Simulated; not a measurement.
Start of a relaxation of (Al,Ga,In)As alloy cell Al2Ga3In3As8 (zinc blende start), prepared with a machine-learned potential:

```
CELL_PARAMETERS angstrom
      0.00000     5.91930     5.91930
      5.91871     0.00050     5.91880
      5.91840     5.91849     0.00081
ATOMIC_POSITIONS crystal
  Al 0.00151 0.99565 0.00133
  In 0.00587 0.99983 0.49643
  Ga 0.00192 0.50056 0.00157
  Al 0.00299 0.50064 0.49337
  Ga 0.49762 0.99896 0.00580
  In 0.49787 0.99983 0.49643
  Ga 0.49595 0.50056 0.00157
  In 0.49895 0.50511 0.49700
  As 0.12945 0.13019 0.10655
  As 0.11059 0.13879 0.64004
  As 0.12287 0.62735 0.12690
  As 0.11117 0.61196 0.63728
  As 0.63382 0.13019 0.10655
  As 0.61852 0.11793 0.64502
  As 0.63131 0.63049 0.10690
  As 0.63959 0.61196 0.63728
```

Level of theory: PBE (plane waves to 420 eV, PAW). No spin–orbit coupling. Its k-point mesh 4×4×4, Fermi–Dirac width 0.01 eV.

Held fixed: nothing of the cell; free forces relaxed under 0.03 eV/Å.

Problem. What does it relax into, and how much energy is released?

Solution. The energy falls by 0.082 eV, and the end has space group Cm, which the start had and the run cannot lower.

```
CELL_PARAMETERS angstrom
      0.00000     5.90704     5.90704
      5.90273    -0.00060     5.90764
      5.90874     5.91365    -0.00661
ATOMIC_POSITIONS crystal
  Al 0.00018 0.00003 0.99962
  In 0.00162 0.00003 0.49894
  Ga 0.00020 0.49990 0.99942
  Al 0.00029 0.49966 0.49976
  Ga 0.49961 0.00004 0.00075
  In 0.49941 0.00003 0.49894
  Ga 0.50048 0.49990 0.99942
  In 0.49974 0.50135 0.49918
  As 0.12934 0.12917 0.11058
  As 0.11381 0.13611 0.63626
  As 0.12423 0.62576 0.12578
  As 0.11458 0.61472 0.63436
  As 0.63090 0.12917 0.11058
  As 0.61974 0.11963 0.64090
  As 0.62952 0.62980 0.11116
  As 0.63635 0.61472 0.63436
```
